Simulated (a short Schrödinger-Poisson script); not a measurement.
From a short Schrödinger-Poisson script (our own, NumPy): 1D Poisson equation in equilibrium, electrons quantum, Hartree (BenDaniel-Duke, 12 states a valley, the channel's in-plane mass for all, wave functions ending at the dielectric), parabolic valleys, classical holes, full ionisation, no traps, pinning or gate leakage.

System: symmetric double-gate stack, ZrO2 on p-type Si(100), at 300 K.

From the gate side: 9.5 nm ZrO2; 3 nm Si, acceptors 6e15 cm⁻³; 9.5 nm ZrO2.

Constants are typed, rounded textbook-type inputs, not results; the design itself was drawn at random and stands for no fabricated device. ZrO2: permittivity 25, conduction-band edge (eV) 1.45, gap (eV) 5.7, electron mass (mₑ) 0.3. Si: permittivity 11.7, conduction-band edge (eV) 0, gap (eV) 1.124, Nv at 300 K (cm⁻³) 3.1e19.

Channel valleys (confinement mass, in-plane density-of-states mass, number): Δ2 0.916, 0.19, 2; Δ4 0.19, 0.417, 4. At the gates, both at one voltage, the conduction-band edge of layer 1 lies 1.89 eV − eVg above the Fermi level of the channel. Gaps are held at their typed values at every temperature. Mesh 0.03 nm at interfaces.

### Question
Give the lowest subband against the Fermi level at Vg = 1.15 V (meV); the gate voltage at 1e11 electrons/cm² (V); the sheet density of all electrons at Vg = 1.15 V (cm⁻²).

### Answer
lowest subband against the Fermi level at Vg = 1.15 V (meV): -80.5; gate voltage at 1e11 electrons/cm² (V): 0.39; sheet density of all electrons at Vg = 1.15 V (cm⁻²): 1.43e13.
